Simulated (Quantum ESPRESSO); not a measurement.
# One base run on TiPbO3 (P4mm, 5 atoms in the cell) and variants with one to three settings moved

```yaml
crystal:
  lattice:
    - [3.89701, 0.00000, 0.00000]
    - [0.00000, 3.89701, 0.00000]
    - [0.00000, 0.00000, 4.30518]
  atoms:
    - { symbol: Ti, position: [0.50000, 0.50000, 0.58251] }
    - { symbol: Pb, position: [0.00000, 0.00000, 0.12359] }
    - { symbol: O, position: [0.00000, 0.50000, 0.49416] }
    - { symbol: O, position: [0.50000, 0.00000, 0.49416] }
    - { symbol: O, position: [0.50000, 0.50000, 0.99578] }
```

Base run A: LDA (PZ), GBRV 1.5 ultrasoft (LDA) pseudopotentials (Quantum ESPRESSO), self-consistent single point.

Its settings: ecutwfc = 50 Ry; ecutrho = 400 Ry; occupations = fixed; potentials = {Ti: ti_lda_v1.4.uspp.F.UPF, Pb: pb_lda_v1.uspp.F.UPF, O: o_lda_v1.2.uspp.F.UPF}; K_POINTS = automatic 9 9 8 1 1 1; nbnd = 26; conv_thr = 1e-09 Ry; mixing_beta = 0.7.

The starting cell comes from a database of computed structures (which also holds hypothetical and non-ambient phases and stackings), without a prior relaxation at this level. Its lattice was rescaled by a random factor within 2.5 % of one. Spin-orbit coupling is off. In the base run, with a pressure of about -9 GPa the cell is away from its equilibrium volume at this level. The shifted mesh does not hold Γ, so a gap read on it misses any band edge there.

ΔF is the free energy per atom less that of run A. A dash stands where there is no value to compare (another energy zero or no entropy term, no result, no spin, no clean gap, or a mesh too coarse for one). Absolute energies have different zeros for different potentials, functionals, Hubbard and dispersion terms and are not compared across them.

Run A gave: pressure (GPa) -9.26; largest force (eV/Å) 0.555; k-points 60.

Runs:
- B: K_POINTS: automatic 9 9 8 1 1 1 → automatic 9 9 9 0 0 0
- C: nbnd: 26 → 22
- D: conv_thr: 1e-09 Ry → 7.3e-05 Ry
- E: HUBBARD: default → ortho-atomic; U Ti-3d 6 eV [LDA (PZ)+U]
- F: ecutwfc: 50 Ry → 65 Ry; ecutrho: 400 Ry → 520 Ry
- G: ecutwfc: 50 Ry → 85 Ry; ecutrho: 400 Ry → default; pseudopotentials: {Ti: ti_lda_v1.4.uspp.F.UPF, Pb: pb_lda_v1.uspp.F.UPF, O: o_lda_v1.2.uspp.F.UPF} → {Ti: Ti.upf, Pb: Pb.upf, O: O.upf} [LDA (PW92), PseudoDojo standard norm-conserving (LDA) pseudopotentials]
- H: mixing_beta: 0.7 → 0.8

**Question.** What does run F change against A?

**Answer.** The free energy goes down by 4.2 meV/atom, the pressure goes from -9.26 to -9.11 GPa, the largest force moves little (0.555 to 0.556 eV/Å) and the gap on the mesh stays at 1.887 eV.

**Question.** What does run G change against A?

**Answer.** The pressure goes from -9.26 to -9.39 GPa, the largest force goes from 0.555 to 0.632 eV/Å and the gap on the mesh goes from 1.887 to 1.905 eV.

```tsv
run	ΔF (meV/atom)	pressure (GPa)	largest force (eV/Å)	k-points
A	0.00	-9.26	0.555	60
B	0.00	-9.26	0.555	75
C	0.00	-9.26	0.555	60
D	0.03	-9.67	0.548	60
E	–	-6.60	0.358	60
F	-4.2	-9.11	0.556	60
G	–	-9.39	0.632	60
H	0.00	-9.25	0.555	60
```
